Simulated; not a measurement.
End structure of a constructed model of the (0001) surface of wurtzite GaN, Ga-terminated, 2x2 In adatom at T4 (bottom of the slab: 3 H on 4 bottom sites):

```xyz
44
Lattice="6.4370 0.0000 0.0000 -3.2185 5.5746 0.0000 0.0000 0.0000 30.5000" Properties=species:S:1:pos:R:3 pbc="T T T"
N      1.6121     0.9275     9.2696
N      4.8248     0.9274     9.2690
N      0.0000     3.7197     9.2690
N      3.2184     3.7164     9.1982
Ga    -0.0002     1.8583     9.8952
Ga     3.2186     1.9406     9.8573
Ga    -1.6805     4.6041     9.8573
Ga     1.6804     4.6044     9.8580
N      0.0000     1.8582    11.8385
N      3.2185     1.8582    11.8385
N     -1.6092     4.6455    11.8385
N      1.6092     4.6455    11.8385
Ga     1.6092     0.9291    12.4848
Ga     4.8277     0.9291    12.4848
Ga     0.0000     3.7164    12.4848
Ga     3.2185     3.7164    12.4848
N      1.6071     0.9303    14.4509
N      4.8298     0.9268    14.4540
N      0.0030     3.7158    14.4540
N      3.2154     3.7182    14.4559
Ga    -0.0003     1.8584    15.1081
Ga     3.2187     1.8587    15.1024
Ga    -1.6096     4.6450    15.1024
Ga     1.6095     4.6453    15.1208
N     -0.0009     1.8587    17.0694
N      3.2193     1.8582    17.0660
N     -1.6088     4.6447    17.0660
N      1.6089     4.6457    17.1098
Ga     1.6097     0.9288    17.7407
Ga     4.8272     0.9558    17.7327
Ga    -0.0234     3.7035    17.7327
Ga     3.2418     3.7029    17.7309
N      1.6095     0.9289    19.6490
N      4.8277     0.9539    19.7268
N     -0.0215     3.7040    19.7268
N      3.2404     3.7037    19.7254
Ga     0.0112     1.8517    20.5001
Ga     3.2074     1.8518    20.4999
Ga    -1.6093     4.6583    20.4999
Ga     1.6096     4.6453    20.0515
H      1.5961     0.9367     8.2436
H      4.8408     0.9366     8.2430
H      0.0001     3.7013     8.2430
In     1.6093     0.9291    22.4481
```

Set-up: 44 atoms, 14.2 Å thick at the start with caps and adatoms; mesh 4x4x1; 0.025 eV smearing; dipole correction on; single point; on the structure that PBE left under its start's symmetry; no spin, no spin-orbit, no U. In PBE it is, or lies within 0.01 eV a 1x1 cell of, the lowest of the 2 structures of its composition computed so far; subsurface sites and larger cells were not tried. The slab is thin and polar, its two vacuum levels differ by 1.67 eV, and one bottom N has no H. Its highest filled level and gap can therefore depend on the thickness and the bottom face, and are values of this slab, not of the surface of a thick crystal.

Problem. Predict the highest filled level below the top vacuum level from r2SCAN, at the PBE geometry.

Solution. 4.35 eV

Problem. What gap of the slab on its k-mesh does r2SCAN, at the PBE geometry give?

Solution. 0.30 eV
